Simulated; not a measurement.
## GaAs, response to strain

Base system: GaAs in the zinc blende structure (space group F-43m, No. 216; a = 5.6656 Å). Axes: x, y, z lie along the cube axes.

Strains are applied to the cell and any free atomic positions relax; under biaxial strain the out-of-plane vector relaxes too.

All numbers come from r2SCAN, no SOC, earlier PAW set.

Notes on the quantities. energy relative to the base: free energy F; electron mass: principal values.

| variant | energy relative to the base | shortest interatomic distance | electron mass |
|---|---|---|---|
| base | 0 meV/atom | 2.453 Å | 0.051 mₑ (at Γ) |
| biaxial strain −2.23 %, plane normal [001], relaxed out of plane | +9.3 meV/atom | 2.433 Å | 0.058, 0.058, 0.064 mₑ (at Γ) |
| biaxial strain −0.84 %, plane normal [001], relaxed out of plane | +1.3 meV/atom | 2.445 Å | 0.054, 0.054, 0.056 mₑ (at Γ) |
| biaxial strain +0.44 %, plane normal [001], relaxed out of plane | +0.3 meV/atom | 2.457 Å | 0.049 mₑ (at Γ) |
| biaxial strain +2.50 %, plane normal [001], relaxed out of plane | +10 meV/atom | 2.477 Å | 0.034, 0.043, 0.043 mₑ (at Γ) |
| biaxial strain +0.88 %, plane normal [110], relaxed out of plane | +1.8 meV/atom | 2.459 Å | 0.046 mₑ (at Γ) |
| isotropic strain −0.91 % | +4.0 meV/atom | 2.431 Å | 0.061 mₑ (at Γ) |
| uniaxial strain ε_xx = −5.52 % | +27 meV/atom | 2.409 Å | 0.21, 0.21, 0.87 mₑ (off the special points) |
| uniaxial strain ε_xx = −1.08 % | +1.0 meV/atom | 2.444 Å | 0.055 mₑ (at Γ) |
| tensor shear ε_yz = −0.83 % | +1.2 meV/atom | 2.447 Å | 0.050, 0.051, 0.052 mₑ (at Γ) |

A biaxial case was relaxed in a doubled cell and then solved in the primitive one. The levels and masses belong to the bands next to the band gap. Effective masses come from finite differences of ±0.01 Å⁻¹. One number stands for values within 4 % of each other. Whether these cells are dynamically stable was not tested. k-point labels follow each cell's own Brillouin zone.
